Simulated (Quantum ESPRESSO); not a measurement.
Output of a Quantum ESPRESSO run (abridged):

```
     Message from routine setup:
     using ibrav=0 with symmetry is DISCOURAGED, use correct ibrav instead
     G-vector sticks info
     --------------------
     sticks:   dense  smooth     PW     G-vecs:    dense   smooth      PW
     Sum        1159    1159    349                26301    26301    4279

     bravais-lattice index     =            0
     lattice parameter (alat)  =       7.7779  a.u.
     unit-cell volume          =     332.7158 (a.u.)^3
     number of atoms/cell      =            2
     number of atomic types    =            2
     number of electrons       =        26.00
     number of Kohn-Sham states=           17
     kinetic-energy cutoff     =      70.0000  Ry
     charge density cutoff     =     280.0000  Ry
     scf convergence threshold =      1.0E-10
     mixing beta               =       0.7000
     number of iterations used =            8  plain     mixing
     Exchange-correlation= PBE
                           (   1   4   3   4   0   0   0)

     crystal axes: (cart. coord. in units of alat)
               a(1) = (   0.000000   0.707107   0.707107 )
               a(2) = (   0.707107   0.000000   0.707107 )
               a(3) = (   0.707107   0.707107   0.000000 )

     reciprocal axes: (cart. coord. in units 2 pi/alat)
               b(1) = ( -0.707107  0.707107  0.707107 )
               b(2) = (  0.707107 -0.707107  0.707107 )
               b(3) = (  0.707107  0.707107 -0.707107 )

     ./Hg.upf
     Pseudo is Norm-conserving + core correction, Zval = 20.0
     Using radial grid of 1262 points,  7 beta functions with:

     ./S.upf
     Pseudo is Norm-conserving + core correction, Zval =  6.0
     Using radial grid of 1148 points,  6 beta functions with:

     atomic species   valence    mass     pseudopotential
     Hg               20.00   200.59200     Hg( 1.00)
     S                 6.00    32.06000     S ( 1.00)

     24 Sym. Ops. (no inversion) found

   Cartesian axes

     site n.     atom                  positions (alat units)
         1        Hg     tau(   1) = (   0.0000000   0.0000000   0.0000000  )
         2        S      tau(   2) = (   0.3535534   0.3535534   0.3535534  )

   Crystallographic axes

     site n.     atom                  positions (cryst. coord.)
         1        Hg     tau(   1) = (  0.0000000  0.0000000  0.0000000  )
         2        S      tau(   2) = (  0.2500000  0.2500000  0.2500000  )

     number of k points=    20  Fermi-Dirac smearing, width (Ry)=  0.0037
                       cart. coord. in units 2pi/alat
        k(    1) = (   0.0000000   0.0000000   0.0000000), wk =   0.0058309
        k(    2) = (   0.1010153   0.1010153  -0.1010153), wk =   0.0466472
        k(    3) = (   0.2020305   0.2020305  -0.2020305), wk =   0.0466472
   [... 17 lines left out ...]

     Dense  grid:    26301 G-vectors     FFT dimensions: (  45,  45,  45)

     Initial potential from superposition of free atoms

     starting charge      25.9999, renormalised to      26.0000

     Self-consistent Calculation

     iteration #  1     ecut=    70.00 Ry     beta= 0.70
     Davidson diagonalization with overlap

---- Real-time Memory Report at c_bands before calling an iterative solver
            72 MiB given to the printing process from OS
            42 MiB allocation reported by mallinfo(arena+hblkhd)
------------------
     ethr =  1.00E-02,  avg # of iterations =  4.8

     Threshold (ethr) on eigenvalues was too large:
     Diagonalizing with lowered threshold

     Davidson diagonalization with overlap

---- Real-time Memory Report at c_bands before calling an iterative solver
            77 MiB given to the printing process from OS
            44 MiB allocation reported by mallinfo(arena+hblkhd)
------------------
     ethr =  4.00E-04,  avg # of iterations =  2.2

     total energy              =    -355.21804098 Ry
     estimated scf accuracy    <       0.10396553 Ry

     iteration #  2     ecut=    70.00 Ry     beta= 0.70
     Davidson diagonalization with overlap

---- Real-time Memory Report at c_bands before calling an iterative solver
            87 MiB given to the printing process from OS
            48 MiB allocation reported by mallinfo(arena+hblkhd)
------------------
     ethr =  4.00E-04,  avg # of iterations =  2.0

     total energy              =    -355.24875467 Ry
     estimated scf accuracy    <       0.07077713 Ry

     iteration #  3     ecut=    70.00 Ry     beta= 0.70
     Davidson diagonalization with overlap

---- Real-time Memory Report at c_bands before calling an iterative solver
            90 MiB given to the printing process from OS
            49 MiB allocation reported by mallinfo(arena+hblkhd)
------------------
     ethr =  2.72E-04,  avg # of iterations =  2.0

     total energy              =    -355.26354966 Ry
     estimated scf accuracy    <       0.00037429 Ry

   [... 3 blocks of this kind left out ...]

     iteration #  7     ecut=    70.00 Ry     beta= 0.70
     Davidson diagonalization with overlap

---- Real-time Memory Report at c_bands before calling an iterative solver
            91 MiB given to the printing process from OS
            52 MiB allocation reported by mallinfo(arena+hblkhd)
------------------
     ethr =  9.22E-10,  avg # of iterations =  2.2

     total energy              =    -355.26365509 Ry
     estimated scf accuracy    <          5.3E-09 Ry

     iteration #  8     ecut=    70.00 Ry     beta= 0.70
     Davidson diagonalization with overlap

---- Real-time Memory Report at c_bands before calling an iterative solver
            93 MiB given to the printing process from OS
            53 MiB allocation reported by mallinfo(arena+hblkhd)
------------------
     ethr =  2.04E-11,  avg # of iterations =  3.1

     End of self-consistent calculation

          k = 0.0000 0.0000 0.0000 (  3287 PWs)   bands (ev):

  -105.8829 -54.2259 -54.2259 -54.2259  -4.8019   1.4095   1.4095   1.4095
     2.3567   2.3567   8.1749   8.6070   8.6070   8.6070  14.5835  14.5835
    14.5835

     occupation numbers
     1.0000   1.0000   1.0000   1.0000   1.0000   1.0000   1.0000   1.0000
     1.0000   1.0000   0.9999   0.7092   0.7092   0.7092   0.0000   0.0000
     0.0000

          k = 0.1010 0.1010-0.1010 (  3305 PWs)   bands (ev):

  -105.8829 -54.2261 -54.2259 -54.2259  -4.7003   1.4454   1.4585   1.4585
     2.3537   2.3537   6.9069   8.4067   8.4067   9.5282  14.1436  14.8488
    14.8488

     occupation numbers
     1.0000   1.0000   1.0000   1.0000   1.0000   1.0000   1.0000   1.0000
     1.0000   1.0000   1.0000   0.9926   0.9926   0.0000   0.0000   0.0000
     0.0000

   [... 18 blocks of this kind left out ...]

     the Fermi energy is     8.6515 ev

!    total energy              =    -355.26365509 Ry
     estimated scf accuracy    <          3.8E-11 Ry
     smearing contrib. (-TS)   =      -0.00005538 Ry
     internal energy E=F+TS    =    -355.26359971 Ry

     The total energy is F=E-TS. E is the sum of the following terms:
     one-electron contribution =    -199.74060759 Ry
     hartree contribution      =     105.23757972 Ry
     xc contribution           =     -61.52970462 Ry
     ewald contribution        =    -199.23086722 Ry

     convergence has been achieved in   8 iterations

     Forces acting on atoms (cartesian axes, Ry/au):

     atom    1 type  1   force =    -0.00000000   -0.00000000    0.00000000
     atom    2 type  2   force =     0.00000000    0.00000000   -0.00000000

     Total force =     0.000000     Total SCF correction =     0.000000

          total   stress  (Ry/bohr**3)                   (kbar)     P=       53.41
   0.00036309   0.00000000  -0.00000000           53.41        0.00       -0.00
   0.00000000   0.00036309  -0.00000000            0.00       53.41       -0.00
  -0.00000000  -0.00000000   0.00036309           -0.00       -0.00       53.41

   JOB DONE.
```

### Question
Reconstruct the input of this run.

### Answer
Other spellings and defaults could give the same log, and not every line can be read from it. The input that was run (DFT, PBE, plane waves, PseudoDojo standard norm-conserving (PBE) pseudopotentials):

```fortran
&CONTROL
    calculation = 'scf'
    prefix = 'HgS'
    outdir = './tmp/'
    pseudo_dir = './'
    verbosity = 'high'
    tprnfor = .true.
    tstress = .true.
/
&SYSTEM
    ibrav = 0
    nat = 2
    ntyp = 2
    ecutwfc = 70
    occupations = 'smearing'
    smearing = 'fd'
    degauss = 0.0036749
/
&ELECTRONS
    conv_thr = 1.0d-10
    mixing_beta = 0.7
/
ATOMIC_SPECIES
Hg   200.5920  Hg.upf
S     32.0600  S.upf
ATOMIC_POSITIONS {crystal}
Hg    0.0000000000    0.0000000000    0.0000000000
S     0.2500000000    0.2500000000    0.2500000000
K_POINTS {automatic}
7 7 7  0 0 0
CELL_PARAMETERS {angstrom}
   0.0000000000     2.9103750000     2.9103750000
   2.9103750000     0.0000000000     2.9103750000
   2.9103750000     2.9103750000     0.0000000000
```

The starting cell has typed, rounded lattice constants, without a prior relaxation at this level. Its lattice was rescaled by up to half a per cent. With a pressure of about 5 GPa the cell is away from its equilibrium volume at this level. The run gives no clean gap (levels at the Fermi energy touch, overlap or are partly filled at this smearing), which alone does not show that the compound is a metal.
